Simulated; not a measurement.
Data:

```xyz
3
Lattice="3.5583 0.0000 0.0000 0.0000 3.5583 0.0000 1.7791 -1.7791 2.5161" Properties=species:S:1:pos:R:3 pbc="T T T"
Hf     0.0000     0.0000     0.0000
O      1.7791     0.0000     1.2580
O      3.5583     1.7791     1.2580
```

Space group of this cell: Fm-3m, fluorite. The cell is taken as given; by r2SCAN its mean pressure is 4.4 GPa.

All values below come from r2SCAN (plane waves, PAW).

The current runs along the normal of the first two printed vectors; no spin-orbit coupling. Scaled by the factor s: the length along the current (ions clamped). Meshes 12×12×12 and 8×8 across the current in all rows.

```
s     mean pressure (GPa)  band gap (eV)
----  -------------------  -------------
0.97                 13.8              ?
1.00                  4.4           4.34
1.03                 -3.6           4.07
```

Take the slope of the band gap against ln s from the two given rows, extrapolate to s = 0.97, and say what the run there gives.

Slope = (4.07 − 4.34) / ln 1.03 = -9.13 eV. The line gives 4.34 + (-9.13) × ln 0.97 = 4.62 eV. The run gives 4.11 eV, 0.51 eV under the line, 183 % of the predicted step.
